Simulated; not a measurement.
A run: KCl with a change (biaxial strain −0.83 %, plane normal [111], relaxed out of plane); PBE (PAW; 420 eV plane waves; spin-orbit coupling left out).

Input:

Input:
```yaml
crystal:
  lattice:
    - [4.4749041174, 0, 0]
    - [2.2374520587, 3.8753806451, 0]
    - [2.2374520587, -1.2917935484, 3.6996137431]
  atoms:
    - { symbol: K, position: [0, 0, 0] }
    - { symbol: Cl, position: [0, 0.5, 0.5] }
basis: { ecutwfc: 420, ecutrho_ratio: 4, xc_grid: 2, fft_grid_basis: typed }
kpoints: { mp_grid: { grid: [9, 9, 9] } }
hamiltonian:
  xc: pbe
  dispersion: none
  pseudopotentials: { kind: paw }
scf: { occupations: { method: fermi_dirac, width: 0.05 } }
relax: { f_tol: 0.005, max_steps: 50, cell: { stress_tol: 0.01, fix: [a, b, gamma] } }
output: { forces: true, stress: true }
checkpoint: { write: state.ck, write_every: 1000 }
```

Output (explanatory and most iteration lines left out):

```
Relaxation: its limit of steps is 50 (relax.max_steps)
Pseudopotential: K, paw, valence charge 9
Pseudopotential: Cl, paw, valence charge 7
Crystal: 2 atoms, lattice volume = 64.159 Å³
Basis set: ecut = 420 eV, 1243 PW (Γ), exchange–correlation on 60×60×64 points (8 copies of the dense FFT grid, shifted against one another)
Bands: 12, of which v1, the nominal top of the filled ones, is band 8 counted from 1 (7 counted from 0)
Symmetry: 12 space group operations
Space group: R-3m (ITA 166), of the structure as read, at distance tolerance 4.0e-5 Å
k-points: 85 of 729
Functional: x = pbe(κ = 0.804, μ = 0.2195149727645171), c = pbe(β = 0.06672455060314922)
SCF iter   1: F=—  HF=-2621.225489 eV  |F-HF|=—  |Δ(HF+E_count)|=         —  Δρ=2.16e-4  dr2=2.17e-5  ethr=1.77e-3  ⟨swp⟩=6.1  Hψ=6453  notcnv=0
SCF iter   2: F=—  HF=-2621.225304 eV  |F-HF|=—  |Δ(HF+E_count)|=   1.84e-4  Δρ=2.06e-4  dr2=3.74e-5  ethr=1.36e-7  ⟨swp⟩=3.4  Hψ=2865  notcnv=0
SCF 1 converged in 6 iterations: F = -2621.225301 eV  dr2 = 1.07e-10
relax step   1: F+E_penalty+E_count = -2621.22530124 eV  Δ(F+E_penalty+E_count) = +0.000e0 eV  max|allowed force component| = 9.598e-30 eV/Å  Δτ_max = 0.0000 Å  P = +0.210 GPa  Ω = 64.159 Å³  fix = [a, b, gamma]  reactions: a +0.266, b +0.266 GPa  (6 SCF iters, dr2 threshold 1.00e-7 eV, accepted)
[... steps on the carried basis left out ...]
relax step   3: F+E_penalty+E_count = -2621.22537204 eV  Δ(F+E_penalty+E_count) = -2.446e-5 eV  max|allowed force component| = 1.972e-30 eV/Å  Δτ_max = 0.0000 Å  P = +0.146 GPa  Ω = 64.394 Å³  energy of the carried Pulay correction = -1.739e-6 eV  fix = [a, b, gamma]  reactions: a +0.220, b +0.220 GPa  (4 SCF iters, dr2 threshold 8.46e-9 eV, accepted)
Crystal: 2 atoms, lattice volume = 64.394 Å³
SCF iter   1: F=—  HF=-2621.225376 eV  |F-HF|=—  |Δ(HF+E_count)|=         —  Δρ=6.76e-6  dr2=3.49e-9  ethr=8.42e-7  ⟨swp⟩=2.8  Hψ=8888  notcnv=0
SCF iter   2: F=—  HF=-2621.225373 eV  |F-HF|=—  |Δ(HF+E_count)|=   2.40e-6  Δρ=3.38e-6  dr2=9.38e-10  ethr=2.18e-11  ⟨swp⟩=3.4  Hψ=2280  notcnv=0
SCF 4 converged in 6 iterations: F = -2621.225374 eV  dr2 = 1.93e-14
SCF converged after 6 iterations
Free energy (F): -2621.225374 eV
Internal energy: -2621.225374 eV  (E = F + TS)
E sigma→0 (E₀):  -2621.225374 eV
Fermi energy:    3.269271 eV
--- Forces (eV/Å), atoms counted from 1 ---
  atom   1  K     -0.00000000    -0.00000000     0.00000000
  atom   2  Cl     0.00000000     0.00000000     0.00000000
--- Stress (GPa, compression-positive) ---
        0.219585      -0.000000      -0.000000
        0.000000       0.219585       0.000000
       -0.000000       0.000000       0.000375
  P = ⅓ Tr σ = 0.1465 GPa (1.465 kbar)
--- Relaxed structure (3 steps of the walk, 3 accepted, 1 SCFs on fresh bases) ---
  cell:  # Å, volume = 64.3943 Å³
    - [4.474904117360751, -1.839888664632093e-41, -1.5742436042412546e-33]
    - [2.2374520586803754, 3.8753806451339914, 1.7458489746818417e-11]
    - [2.2374520586803754, -1.2917935483947252, 3.713211291166087]
  atoms:
    - { symbol: K, position: [-2.381685767504266e-36, -8.539500839287821e-47, 4.029793226677007e-58] }
    - { symbol: Cl, position: [-1.6653345369377348e-16, 0.5, 0.5000000000000002] }
```

No phonon test of stability was made. The cell was made from KCl in the rock salt structure (space group Fm-3m, No. 225) by this change: biaxial strain −0.83 %, plane normal [111], relaxed out of plane.
